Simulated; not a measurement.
diamond-type Si, (001) cell, strained to Ge +2.0% (held in plane at the lattice of Ge strained by +2 %): strain +7.53 and +7.53 % in plane, -5.94 % along the normal after relaxing.

```yaml
crystal:
  lattice:
    - [4.15920, 0.00000, 0.00000]
    - [0.00000, 4.15920, 0.00000]
    - [0.00000, 0.00000, 5.14544]
  atoms:
    - { symbol: Si, position: [0.00000, 0.00000, 0.00000] }
    - { symbol: Si, position: [0.50000, 0.00000, 0.25000] }
    - { symbol: Si, position: [0.50000, 0.50000, 0.50000] }
    - { symbol: Si, position: [0.00000, 0.50000, 0.75000] }
```

Levels used, each named beside its values: PBE (plane waves to 420 eV, PAW); r2SCAN (plane waves to 500 eV, PAW); PBE with spin-orbit coupling (plane waves to 420 eV, PAW); HSE06 (plane waves to 420 eV, PAW); HSE06 with spin-orbit coupling (plane waves to 420 eV, PAW). Geometries and values that name no level are of the first. Values not marked SOC have no spin–orbit coupling; PBE gaps are too small against experiment. Its k-point mesh 8×8×6, Fermi–Dirac width 0.01 eV. HSE06 ran on meshes of its own (5×5×4, 4×4×3); its edges and gaps are taken over the mesh and over extra points off it, mostly where PBE has its edges.

All levels ran on one geometry.

| level | mesh | gap (eV) | valence edge over the mean potential (eV) | conduction edge (eV) |
|---|---|---|---|---|
| PBE | 8×8×6 | closed, bands overlapping by 0.4 | – | – |
| r2SCAN | 8×8×6 | closed, bands overlapping by 0.4 | – | – |
| HSE06 | 5×5×4 | closed, bands overlapping by 0.1 | – | – |
| PBE+SOC | 8×8×6 | closed, bands overlapping by 0.4 | – | – |
| HSE06+SOC | 4×4×3 | closed, bands overlapping by 0.1 | – | – |
